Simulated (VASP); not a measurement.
**K2S: stress against strain**

K2S (antifluorite, Fm-3m, 34.589 Å³/atom and stress up to 0.06 GPa in the relaxed cell, cube axes along x, y and z) under a strain ε along a cube axis (axis z), the other axes held. PBE in VASP (plane waves, PAW), 480 eV, 8×8×8 Γ-centred mesh, Gaussian smearing 0.05 eV; ions are relaxed, or left where forces stay under 0.02 eV/Å, within the symmetry of each cell. Stress is positive for a compressed cell.

Here s stands for strain and y for stress zz.

```csv
strain (%),stress zz (GPa)
-3.00,?
-1.50,0.58
-1.00,0.40
-0.50,0.23
0.00,0.06
0.50,-0.12
1.00,-0.29
1.50,-0.46
```

**Question.** Using a straight line, estimate the missing y at s = -3.00 from the other rows, showing the fit.

**Answer.** Means: s 0, y 0.057. About the means, the sum of products is -2.4250 and the sum of squares of s is 7.0000; the slope is their ratio. Least squares gives y = 0.057 - 0.3464·s. Residuals (row less fit): 0.003, -0.003, 0.000, 0.003, -0.004, -0.001, 0.003; standard error 0.003 (degrees of freedom: 5). The slope gives the elastic constant C11 = 34.6 ± 0.1 GPa (± standard error of the fit, which holds the terms cut off). At the withheld row, y = 0.057 - 0.3464 × (-3.0) = 1.096 GPa. The calculation gives 1.12 GPa, 0.024 GPa above the prediction (1.5 % of the range of y in the table). The row lies outside the fitted rows, so this is an extrapolation. The scatter of the fitted rows lies at the last printed digit.

A polynomial of degree 2 through the 12 other runs of the series gives 1.12 there, so most of the miss is curvature that the fit leaves out. Rows are the converged runs of the series near zero and its far end, less any whose ions stayed unrelaxed beside relaxed ones; series whose fitted rows scatter by over a few per cent of the range, as at a crossing or softening among them, aren't shown in this form. Most that stay on the fit to the last digits aren't either.
